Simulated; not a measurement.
Base system: MgSe in the rock salt structure (space group Fm-3m, No. 225).

```yaml
crystal:
  lattice:
    - [0.00000, 2.69565, 2.69565]
    - [2.69565, 0.00000, 2.69565]
    - [2.69565, 2.69565, 0.00000]
  atoms:
    - { symbol: Mg, position: [0.00000, 0.00000, 0.00000] }
    - { symbol: Se, position: [0.50000, 0.50000, 0.50000] }
```

Cartesian axes are those of the cell as printed.

Method: LDA, no spin-orbit coupling.

Strains are applied to the cell and any free atomic positions relax.

One change was made to it. Results:

```tsv
quantity	base	after
band gap	1.72 eV	1.69 eV
valence-band top at Γ (three highest levels, from the VBM)	0.00, 0.00, 0.00 eV	0.00, -0.03, -0.06 eV
smallest direct gap	2.60 eV	2.57 eV
```

### Question
Which of these changes matches the shifts?
A. tensor shear ε_xy = +2.00 %
B. tensor shear ε_xy = +0.29 %
C. tensor shear ε_xy = +1.71 %
D. tensor shear ε_xy = +1.14 %

### Answer
B, tensor shear ε_xy = +0.29 %. For comparison, the band gap in the other runs: tensor shear ε_xy = +1.14 % gives 1.59 eV; tensor shear ε_xy = +2.00 % gives 1.47 eV; tensor shear ε_xy = +1.71 % gives 1.51 eV.

Stability against distortions was not tested.
